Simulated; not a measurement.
Band structure of Tc (P-1, 2 atoms in the cell).

```yaml
crystal:
  lattice:
    - [2.73658, 0.00000, 0.00000]
    - [-1.36829, 2.36995, 0.00000]
    - [0.00000, 0.00000, 4.39490]
  atoms:
    - { symbol: Tc, position: [0.33168, 0.66549, 0.25249] }
    - { symbol: Tc, position: [0.66832, 0.33451, 0.74751] }
```

Computed with PBE (plane waves, PAW).

Settings: basis.ecutwfc = 500 eV; kpoints.mp_grid.grid = 10 10 6; hamiltonian.xc = pbe; hamiltonian.pseudopotentials = {kind: paw} (the program's default PAW files); scf.occupations.method = fermi_dirac; scf.occupations.width = 0.1 eV; kpoints.band_path.npoints = 8.

The starting cell comes from a database of computed structures (which also holds hypothetical and non-ambient phases and stackings), without a prior relaxation at this level. Its atoms were displaced at random from the sites of space group no. 194. Spin polarisation is off.

Levels in eV from the Fermi level, bands 12 to 18:
| point | 12 | 13 | 14 | 15 | 16 | 17 | 18 |
|---|---|---|---|---|---|---|---|
| Γ | -1.55 | -1.51 | -0.85 | -0.83 | -0.13 | -0.09 | 1.68 |
| M | -1.90 | -1.19 | -0.94 | -0.51 | 2.95 | 3.32 | 3.40 |
| K | -2.90 | -1.91 | -1.88 | -0.05 | 2.31 | 2.32 | 2.71 |
| A | -1.79 | -1.70 | -1.69 | -1.68 | -1.68 | 1.82 | 1.84 |
| L | -3.65 | 0.05 | 0.23 | 1.45 | 1.48 | 3.20 | 3.23 |
| H | -3.22 | -1.77 | -1.77 | -0.18 | -0.02 | 2.62 | 2.63 |

Bands cross the Fermi level along this path, so the cell is metallic at this level.

Keys are those of the program.
